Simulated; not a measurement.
Sr2TaNO3 (model structure, I4mm, No. 107, 7 atoms in the cell), treated with HSE06 (PAW).

From the output:

```
WARN output.stress: scf.exx.energy_threshold = 1e-6 eV is looser than the 7e-8 eV advised for a stress under a hybrid functional (1e-8 eV for each atom of the …
Crystal: 7 atoms, lattice volume = 101.948 Å³
Basis set: ecut = 460 eV, 2267 PW (Γ), FFT grids on a1+a3, a2+a3, a3, exchange–correlation on 60×60×100 points (8 copies of the dense FFT grid, shifted against one another)
Bands: 35, of which v1, the nominal top of the filled ones, is band 28 counted from 1 (27 counted from 0)
Symmetry: 8 space group operations
Space group: I4mm (ITA 107), of the structure as read, at distance tolerance 4.7e-5 Å
k-points: 59 of 512 (time reversal used)
SCF iter   1: F=—  HF=-19116.690501 eV  |F-HF|=—  |Δ(HF+E_count)|=         —  Δρ=4.27e-3  dr2=2.59e-2
SCF iter   2: F=—  HF=-19116.686878 eV  |F-HF|=—  |Δ(HF+E_count)|=   3.62e-3  Δρ=1.37e-3  dr2=1.47e-3
  ...
Crystal: 7 atoms, lattice volume = 101.948 Å³
Initial density: handed on by an earlier stage of this run
Crystal: 7 atoms, lattice volume = 101.948 Å³
SCF iter   5: F=—  HF=-19121.879475 eV  |F-HF|=—  |Δ(HF+E_count)|=   4.75e-8  Δρ=5.42e-6  dr2=3.58e-8
SCF iter   6: F=-19121.879475 eV  HF=-19121.879475 eV  |F-HF|=2.73e-10  |Δ(HF+E_count)|=   8.01e-9  Δρ=8.11e-7  dr2=4.14e-10
SCF 3 converged in 6 iterations: F = -19121.879475 eV  dr2 = 4.14e-10
Free energy (F): -19121.879475 eV
Internal energy: -19121.879475 eV  (E = F + TS)
E sigma→0 (E₀):  -19121.879475 eV
Fermi energy:    10.469087 eV
--- Forces (eV/Å), atoms counted from 1 ---
  atom   1  Ta     0.00000000    -0.00000000    -0.39305278
  atom   2  O      0.00000000     0.00000000     0.00941647
  atom   3  O      0.00000000    -0.00000000     0.00941647
  atom   4  O     -0.00000000     0.00000000    -0.14396078
  atom   5  N     -0.00000000     0.00000000     0.48449736
  atom   6  Sr    -0.00000000     0.00000000    -0.03056713
  atom   7  Sr     0.00000000     0.00000000     0.06412252
--- Stress (GPa, compression-positive) ---
        1.491175       0.000000      -0.000000
        0.000000       1.491175       0.000000
       -0.000000       0.000000       0.296816
  P = ⅓ Tr σ = 1.0931 GPa (10.931 kbar)
```

Write an input file that could have produced this run (the log leaves some choices open).

This is not unique; one that fits is 
Input:
```yaml
crystal:
  lattice:
    - [-1.9778822077, 1.9778822077, 6.5150562386]
    - [1.9778822077, -1.9778822077, 6.5150562386]
    - [1.9778822077, 1.9778822077, -6.5150562386]
  atoms:
    - { symbol: Ta, position: [-0.0088588595, -0.0088588595, 0.0] }
    - { symbol: O, position: [0.5068170015, 0.0068170015, 0.5] }
    - { symbol: O, position: [0.0068170015, 0.5068170015, 0.5] }
    - { symbol: O, position: [0.1602955411, 0.1602955411, 0.0] }
    - { symbol: N, position: [0.8449392528, 0.8449392528, 0.0] }
    - { symbol: Sr, position: [0.3423741883, 0.3423741883, 0.0] }
    - { symbol: Sr, position: [0.6476158743, 0.6476158743, 0.0] }
basis:
  ecutwfc: 460
  ecutrho_ratio: 4
  xc_grid: 2
kpoints:
  mp_grid: { grid: [8, 8, 8] }
hamiltonian:
  xc: hse06
  dispersion: none
  pseudopotentials: { kind: paw }
scf:
  occupations: { method: fermi_dirac, width: 0.01 }
  convergence: { dr2_threshold: 0.0000000007 }
output:
  forces: true
  stress: true
  eigenvalues: true
```

The PAW data were made under PBE.

Note: the relaxation could raise the start's symmetry but not lower it, so the cell can be a saddle point. Note: cell and atoms aren't relaxed at this level (largest force component 0.48 eV/Å, pressure 1.1 GPa).

It cost around 24 core-minutes (rough) of CPU time.

A model structure was made by putting elements into a prototype or built by hand; it is no filed structure, need not be a known phase, and can be a saddle point held by its symmetry.

The program is a code for electronic structure.
